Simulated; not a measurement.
Input:

```
CELL_PARAMETERS angstrom
      0.01893     2.20159     2.20159
      2.20159     0.01893     2.20159
      2.22052     2.22052     0.00000
ATOMIC_POSITIONS crystal
  Al 0.00114 0.00114 0.99886
  N  0.24886 0.24886 0.25114
```

No spin polarisation.

All numbers come from plane-wave PAW DFT at the PBE level (unnamed code 420 eV), without spin-orbit coupling. Settings: 13×13×13 k-points, 0.05 eV Fermi–Dirac smearing.

Question: What is the computed smallest direct gap?

Answer: 3.90 eV.

Question: What stress (xx, yy, zz, yz, xz, xy; compression positive) does the calculation give?

Answer: (0.04, 0.04, -0.01, 0.00, 0.00, -3.06) GPa.

The cells carry an imposed strain or load. Stability against distortions was not tested. The cell was made from AlN in the zinc blende structure (space group F-43m, No. 216) by this change: tensor shear ε_xy = +0.86 %. This is not the structure that AlN has at room temperature and ambient pressure.
